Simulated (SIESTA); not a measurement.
```
CELL_PARAMETERS angstrom
      4.29269     0.00000     0.00000
      0.01633     4.29273     0.00000
      0.00345     0.03399     4.29343
ATOMIC_POSITIONS crystal
  Tl 0.99900 0.99800 0.00504
  Pd 0.50009 0.49781 0.48724
  F  0.00007 0.49642 0.48572
  F  0.50151 0.49987 0.98714
  F  0.49931 0.99780 0.48651
```

Method of the run: GGA PBEsol, numerical atomic orbitals DZP, PseudoDojo PBEsol standard norm-conserving potentials (rewritten from UPF to PSML) in SIESTA.

The set-up and first iterations of a SIESTA log for TlPdF3 (P1, 5 atoms in the cell):

```
reinit: Reading from file input.fdf

reinit: System Name: TlPdF3
reinit: System Label: tlpdf3

coor:   Atomic-coordinates input format  =     Cartesian coordinates
coor:                                            (in Bohr units)

siesta: Atomic coordinates (Bohr) and species
siesta:      8.14125   8.16040   8.15426  1        1
siesta:      4.07527   4.06957   3.95317  2        2
siesta:      0.01905   4.05820   3.94084  3        3
siesta:      4.09011   4.11840   8.00906  3        4
siesta:      4.08437   8.12548   3.94725  3        5

siesta: System type = bulk

initatomlists: Number of atoms, orbitals, and projectors:      5    76    75

siesta: ******************** Simulation parameters ****************************
redata: Spin configuration                          = none
redata: Time-Reversal Symmetry                      = T
redata: Number of Atomic Species                    =        3
   [... lines left out ...]
diag: Parallel block-size                           = 64
diag: Parallel distribution                         =     1 x     1
diag: Used triangular part                          = Lower
diag: Absolute tolerance                            =  0.100E-15
diag: Orthogonalization factor                      =  0.100E-05
diag: Memory factor                                 =  1.0000

superc: Internal auxiliary supercell:     5 x     5 x     5  =     125
superc: Number of atoms, orbitals, and projectors:    625   9500   9375

                        Single-point calculation

superc: Internal auxiliary supercell:     5 x     5 x     5  =     125
superc: Number of atoms, orbitals, and projectors:    625   9500   9375

outcell: Unit cell vectors (Ang):
        4.292687    0.000000    0.000000
        0.016333    4.292726    0.000000
        0.003447    0.033993    4.293425

outcell: Cell vector modules (Ang)   :    4.292687    4.292757    4.293561
outcell: Cell angles (23,13,12) (deg):     89.5462     89.9540     89.7820
outcell: Cell volume (Ang**3)        :     79.1164
new_DM -- step:     1
Initializing Density Matrix...

Attempting to read DM from file... Failed...
DM filled with atomic data:

InitMesh: MESH = 48 x 48 x 48 = 110592
InitMesh: Mesh cutoff (required, used) =   300.000   345.443 Ry

stepf: Methfessel-Paxton step function
       Using Hermite-Gauss polynomials of order  0
        iscf     Eharris(eV)        E_KS(eV)     FreeEng(eV)     dDmax    Ef(eV) dHmax(eV)
   scf:    1    -7326.529773    -7321.260450    -7321.295120  0.977653 -4.317009  4.631756
   scf:    2    -7322.702391    -7322.033165    -7322.067862  0.056870 -4.539999  3.469820
   scf:    3    -7322.922181    -7322.710202    -7322.744817  0.110582 -4.949598  1.764835
   scf:    4    -7322.665657    -7322.735022    -7322.769791  0.073629 -4.883182  1.047252
   scf:    5    -7322.766526    -7322.786504    -7322.821185  0.036499 -5.024835  0.279907
```

The only convergence test switched on is that of the free energy, with a tolerance of 1.0E-12 eV. At most 150 iterations are allowed.

Question: Will this run converge, and how will it end?

Answer: The run ended unconverged after 150 iterations. The density and energy settle to all printed digits, but the tolerance is so tight that rounding noise in a total energy of thousands of eV keeps the test from being met. The fault lies in the threshold, not in the material or the mixing. It gives no final result for the task that was set. The log goes on:

```
   [... 141 lines left out ...]
   scf:  147    -7322.792535    -7322.792535    -7322.827298  0.000000 -5.046141  0.000000
   scf:  148    -7322.792535    -7322.792535    -7322.827298  0.000000 -5.046141  0.000000
   scf:  149    -7322.792535    -7322.792535    -7322.827298  0.000000 -5.046141  0.000000
   scf:  150    -7322.792535    -7322.792535    -7322.827298  0.000000 -5.046141  0.000000
SCF_NOT_CONV: SCF did not converge in maximum number of steps (required).
SCF_NOT_CONV: SCF did not converge in maximum number of steps (required).
Geom step, scf iteration, dDmax, dHmax:    0   150      0.000000     0.000000
Geom step, scf iteration, dDmax, dHmax:    0   150      0.000000     0.000000

ABNORMAL_TERMINATION
ABNORMAL_TERMINATION
Stopping Program from Node:    0
Stopping Program from Node:    0
```

The starting cell comes from a database of computed structures (which also holds hypothetical and non-ambient phases and stackings), without a prior relaxation at this level. Its lattice was rescaled by up to half a per cent. One atom was moved a little off its site on purpose. Values carry the incompleteness of an atom-centred basis.

The run was DFT, GGA PBEsol, numerical atomic orbitals DZP, PseudoDojo PBEsol standard norm-conserving potentials (rewritten from UPF to PSML). Main settings of its input:

- XC.functional: GGA
- XC.authors: PBEsol
- potentials: PseudoDojo PBEsol standard
- PAO.BasisSize: DZP
- PAO.EnergyShift: 0.01 Ry
- MeshCutoff: 300 Ry
- kgrid.MonkhorstPack: 4 4 4
- OccupationFunction: MP
- OccupationMPOrder: 0
- ElectronicTemperature: 1160.45 K
- MaxSCFIterations: 150
- SCF.Mixer.Method: Pulay
- SCF.DM.Converge: false
- SCF.H.Converge: false
- SCF.FreeE.Converge: true
- SCF.FreeE.Tolerance: 1.0E-12 eV
